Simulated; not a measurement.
**Rock-salt NbN (cubic form, which distorts at low temperature)**

Calculation: r²SCAN+rVV10 (plane waves, PAW).

Run with plane-wave cutoff 560 eV, 22×22×22 k mesh, Fermi–Dirac smearing 0.05 eV, no spin polarisation, scalar-relativistic PAW data made under PBE.

Cell (relaxed at this level):

```xyz
2
Lattice="0.0000 2.2016 2.2016 2.2016 0.0000 2.2016 2.2016 2.2016 0.0000" Properties=species:S:1:pos:R:3 pbc="T T T"
Nb     0.0000     0.0000     0.0000
N      2.2016     2.2016     2.2016
```

```yaml
bulk_modulus: 329 GPa
band_gap: zero (no gap)
pressure derivative B′ of the bulk modulus: 4.4
```

Measured, for comparison: bulk modulus 292 GPa (temperature not stated, not corrected to a static lattice, from elastic constants; as tabulated in arXiv:1102.4063). Computed (rounded) less measured: bulk modulus +13 %.

Note: symmetry holds this phase in the static calculation, where it need not be a minimum.

Spin–orbit coupling is not included.

The computed numbers hold no vibrational or temperature effects.

The result took about 3 core-minutes (a rough figure).

The program is a first-principles code.
